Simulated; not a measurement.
A stack in vacuum: 2 layers of TiSe2, started at parallel, shifted by (1/3,2/3) (TiSe2 octahedral (1T); facing atoms over hollows or bridges).

Methods: PBE+D3(BJ) (plane waves to 420 eV, PAW); PBE (plane waves to 420 eV, PAW); r2SCAN (plane waves to 500 eV, PAW). Geometries and values that name no level are of the first. Spin–orbit coupling is left out; the runs are not spin-polarised. Its k-point mesh 15×15×1, Fermi–Dirac width 0.05 eV. A dipole correction is on.

Question: Predict its spacing and binding.

Answer: 
- gap between facing atomic planes = 3.05 Å
- step of the vacuum level across the stack (top less bottom) = 0.00 eV
- interaction energy of the frozen layers = -28.9 meV/Å²
- interaction energy without the D3 term at this geometry = +4.2 meV/Å²
- interaction energy at r2SCAN, without a dispersion term, at this geometry = -2.0 meV/Å²
- spacing and interaction energy when relaxed at plain PBE (a flat surface, so the spacing is loose) = 4.0 Å and -0.9 meV/Å²
- work functions of the lower and upper faces = 5.32 and 5.32 eV
